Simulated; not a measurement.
## What biaxial strain +0.86 %, plane normal [110], relaxed out of plane does to ZrN

Take ZrN in the rock salt structure (space group Fm-3m, No. 225; a = 4.587 Å; relaxed with 0.1 eV smearing) as the base. Axes: x, y, z lie along the cube axes.

Modification: biaxial strain +0.86 %, plane normal [110], relaxed out of plane (Cartesian); in-plane vectors clamped, the third vector and the atoms free.

All numbers come from DFT with r2SCAN, PAW potentials and a 500 eV plane-wave cutoff, no spin-orbit coupling, earlier PAW set. k-mesh 22×22×22 (Γ-centred); smearing 0.1 eV (Fermi–Dirac).

The volume per atom goes up by 0.135 Å³ to 12.20 Å³ and the shortest interatomic distance grows by 0.3 pm to 229.6 pm. The energy grows by 2.8 meV/atom and the pressure (mean of the normal stresses, compression positive) goes from zero to -2.8 GPa. The band gap is still zero and the out-of-plane strain amounts to -0.60 %. The ratio −ε⊥/ε∥ amounts to 0.70.

A biaxial case was relaxed in a doubled cell and then solved in the primitive one. Whether these cells are dynamically stable was not tested. All final runs are without spin polarisation. An odd electron count without spin: ZrN.
